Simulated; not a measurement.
The reference is ZrC in the rock salt structure (space group Fm-3m, No. 225; a = 4.669 Å; relaxed with 0.1 eV smearing). Axes: x, y, z lie along the cube axes.

Calculations: unnamed code, PBEsol, PAW, cutoff 420 eV, no spin-orbit coupling.

Strains are applied to the cell and any free atomic positions relax; under stress the whole cell relaxes.

One change was made to it. Results:

```csv
quantity,base,after
energy relative to the base (free energy F),0 meV/atom,+10 meV/atom
shortest interatomic distance,2.335 Å,2.317 Å
```

Name the change that was made.
A) uniaxial stress, 1 GPa tension along x
B) strain tensor (xx, yy, zz, yz, xz, xy) = (+0.69, −0.77, −0.76, −0.72, +1.36, −0.81) %
C) strain tensor (xx, yy, zz, yz, xz, xy) = (+0.29, −1.17, −0.49, +1.21, −0.34, −0.93) %

B, strain tensor (xx, yy, zz, yz, xz, xy) = (+0.69, −0.77, −0.76, −0.72, +1.36, −0.81) %. For comparison, the shortest interatomic distance in the other runs: strain tensor (xx, yy, zz, yz, xz, xy) = (+0.29, −1.17, −0.49, +1.21, −0.34, −0.93) % gives 2.307 Å; uniaxial stress, 1 GPa tension along x gives 2.334 Å.

Beyond what the load breaks, stability against distortions was not tested. The final runs are not spin-polarised.
